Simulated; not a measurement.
# Ir: energy against volume

Ir (fcc, Fm-3m, 14.211 Å³/atom at rest, cube axes along x, y and z) under an equal strain ε along all three axes. r2SCAN in a plane-wave DFT program (PAW, default set), 500 eV, 29×29×29 Γ-centred mesh, Fermi-Dirac smearing 0.10 eV; ions are relaxed within the symmetry of each cell.

Here V stands for volume and E for E less E0.

```
volume (Å³/atom)  E less E0 (meV/atom)  pressure (GPa)
----------------  --------------------  --------------
12.970                               ?               ?
13.375                           63.75           26.56
13.581                           34.82           19.12
13.789                           14.90           12.24
13.999                            3.45            5.88
14.211                            0.00            0.00
14.425                            4.07           -5.42
14.642                           15.21          -10.41
14.860                           33.00          -15.00
15.081                           57.02          -19.21
```

Fit E of the 9 rows that show it with the third-order Birch-Murnaghan form, a cubic in V^(-2/3). With u = V^(-2/3) - 0.171, the rows have u = 0.006475, 0.004676, 0.002905, 0.001161, -0.000555, -0.002245, -0.003917, -0.005555, -0.007175. Least squares gives E = 0.285 + 1217.41·u + 1300305·u² + 3948070·u³. Residuals (row less fit): -0.006, 0.008, 0.008, -0.007, -0.009, 0.009, -0.020, 0.030, -0.012; standard error 0.019 (degrees of freedom: 5). Its minimum lies at u = -0.000469, so V0 = (0.170531)^(-3/2) = 14.20. There d²E/du² = 2589000 and d³E/du³ = 2.369e7, so B0 = (4/9) × 14.20^(-7/3) × 2589000 × 0.160218 = 378 GPa (the last factor turns the table's units into GPa).

Problem. Predict the withheld E at V = 12.970 from the fit, and compare with the calculation.

Solution. u = 0.010151, so E = 0.285 + 1217.41 × 0.010151 + 1300305 × 0.010151² + 3948070 × 0.010151³ = 150.760 meV/atom. The calculation gives 150.78 meV/atom, 0.020 meV/atom above the prediction (0.0 % of the range of E in the table). The row lies outside the fitted rows, so this is an extrapolation. From the scatter of the fitted rows alone, a prediction at this place has a standard error of 0.091 meV/atom, so the miss is 0.2 times that.

In a metal these values are sensitive to mesh and smearing; energies are taken to zero smearing, stresses follow the free energy. Other structures, which can take over under pressure, weren't tried. Rows are the converged runs of the series near zero and its far end; series whose fitted rows scatter by over a few per cent of the range, as at a crossing or softening among them, aren't shown in this form.
